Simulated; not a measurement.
Start of a relaxation of Y-slab on SnS2 (a run towards one local minimum of the spacing) (SnS2 octahedral (1T); facing atoms over hollows or bridges; layers strained to one cell):

```xyz
7
Lattice="3.6643 0.0000 0.0000 -1.8321 3.1734 0.0000 0.0000 0.0000 32.2900" Properties=species:S:1:pos:R:3 pbc="T T T"
S      1.8321     1.0578     9.0000
Sn     0.0000     0.0000    10.4800
S      0.0000     2.1156    11.9600
Y      0.0000     0.0000    14.8600
Y      0.0000     2.1156    17.6700
Y      0.0000     0.0000    20.4800
Y      0.0000     2.1156    23.2900
```

Computed with PBE+D3(BJ) (plane waves to 420 eV, PAW). Spin–orbit coupling is left out. Its k-point mesh 15×15×1, Fermi–Dirac width 0.05 eV. A dipole correction is on.

Held fixed: the whole cell; x and y of atoms 6, 7 are held; free forces relaxed under 0.012 eV/Å.

Problem. What does it relax into, and how much energy is released?

Solution. The energy falls by 1.780 eV, and the end has space group P3m1, which the start had and the run cannot lower; the largest move of an atom within the cell is 1.210 Å (S3).

```xyz
7
Lattice="3.6643 0.0000 0.0000 -1.8321 3.1734 0.0000 0.0000 0.0000 32.2900" Properties=species:S:1:pos:R:3 pbc="T T T"
S      1.8321     1.0578     8.4768
Sn     0.0000     0.0000     9.9671
S      0.0000     2.1156    13.1703
Y      0.0000     0.0000    14.6132
Y      0.0000     2.1156    17.7409
Y      0.0000     0.0000    20.5261
Y      0.0000     2.1156    23.2455
```
